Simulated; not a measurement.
## Ca: energy against volume

Ca (fcc, Fm-3m, 40.599 Å³/atom at rest, cube axes along x, y and z) under an equal strain ε along all three axes. PBEsol in a plane-wave DFT program (PAW, default set), 420 eV, 21×21×21 Γ-centred mesh, Fermi-Dirac smearing 0.10 eV; ions are relaxed within the symmetry of each cell.

Here V stands for volume and E for E less E0.

```csv
volume (Å³/atom),E less E0 (meV/atom),pressure (GPa)
38.211,8.30,1.22
38.799,4.57,0.89
39.393,1.96,0.58
39.993,0.45,0.29
40.599,0.00,0.01
41.211,0.57,-0.26
41.829,2.14,-0.51
42.453,4.67,-0.74
43.084,8.12,-0.97
44.364,?,?
```

The 9 complete rows are fitted with the third-order Birch-Murnaghan form, a cubic in V^(-2/3), E against V. With u = V^(-2/3) - 0.0847, the rows have u = 0.0034470, 0.0025542, 0.0016748, 0.0008088, -0.0000443, -0.0008845, -0.0017121, -0.0025273, -0.0033316. Least squares gives E = -0.003 - 16.1·u + 715613·u² - 3480148·u³. Residuals (row less fit): -0.002, 0.003, -0.001, 0.000, 0.001, -0.004, 0.000, 0.005, -0.002; standard error 0.004 (degrees of freedom: 5). Its minimum lies at u = 0.0000113, so V0 = (0.0847113)^(-3/2) = 40.56. There d²E/du² = 1431000, so B0 = (4/9) × 40.56^(-7/3) × 1431000 × 0.160218 = 18.0 GPa (the last factor turns the table's units into GPa).

**Question.** Predict the withheld E at V = 44.364 from the fit, and compare with the calculation.

**Answer.** u = -0.0049043, so E = -0.003 - 16.1 × (-0.0049043) + 715613 × (-0.0049043)² - 3480148 × (-0.0049043)³ = 17.699 meV/atom. The calculation gives 17.69 meV/atom, 0.009 meV/atom below the prediction (0.1 % of the range of E in the table). The row lies outside the fitted rows, so this is an extrapolation. The fitted rows scatter only by rounding.

In a metal these values are sensitive to mesh and smearing; energies are taken to zero smearing, stresses follow the free energy. Other structures, which can take over under pressure, weren't tried. Rows are the converged runs of the series near zero and its far end; series whose fitted rows scatter by over a few per cent of the range, as at a crossing or softening among them, aren't shown in this form.
